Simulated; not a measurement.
Alloy series in AlAs

Consider AlAs in the zinc blende structure (space group F-43m, No. 216; a = 5.6747 Å).

The other end (x = 1) is AlGa in the zinc blende structure (space group F-43m, No. 216; a hypothetical phase, not in the database extracts checked): 24.83 Å³/atom, gap zero; this end may not be an ambient phase.

Ga replaces a fraction x of As, a hypothetical substitution: in the real alloy AlGaAs, Ga takes the Al site. Each row is one arrangement (x, atoms in the cell, starting space group or random), fully relaxed; from x = 0.5 on, the cells leave the zinc blende structure.

Level of theory: Kohn–Sham DFT with the PBEsol functional, run with PAW and 420 eV plane waves, no spin-orbit coupling.

Notes on the quantities. mixing energy: to 0.01 eV only: unlike meshes or grids; against a hypothetical zinc blende AlGa end, so a negative value doesn't show that the mixed cell is stable.

```json
[
 {"variant": "base", "mixing energy": "–", "volume per atom": "22.84 Å³"},
 {"variant": "x(Ga) = 0.333, 6 atoms, P3m1", "mixing energy": "0.00 eV/atom", "volume per atom": "23.46 Å³"},
 {"variant": "x(Ga) = 0.5, 8 atoms, Cm", "mixing energy": "-0.08 eV/atom", "volume per atom": "(withheld)"},
 {"variant": "x(Ga) = 0.5, 8 atoms, R3m", "mixing energy": "(withheld)", "volume per atom": "23.35 Å³"},
 {"variant": "x(Ga) = 0.667, 6 atoms, I-4m2", "mixing energy": "-0.08 eV/atom", "volume per atom": "22.27 Å³"},
 {"variant": "x(Ga) = 0.667, 6 atoms, P3m1", "mixing energy": "-0.07 eV/atom", "volume per atom": "22.60 Å³"}
]
```

Q: Complete the table.

A: 
- x(Ga) = 0.5, 8 atoms, Cm, volume per atom: 21.94 Å³
- x(Ga) = 0.5, 8 atoms, R3m, mixing energy: -0.03 eV/atom

These are small ordered cells, not random alloys; other orderings at the same x differ. No phonon test of stability was made. The final runs are not spin-polarised. Under x(Ga) = 0.5, 8 atoms, Cm, x(Ga) = 0.5, 8 atoms, R3m, x(Ga) = 0.667, 6 atoms, I-4m2 and x(Ga) = 0.667, 6 atoms, P3m1 the cell changed shape so far that it is another structure.
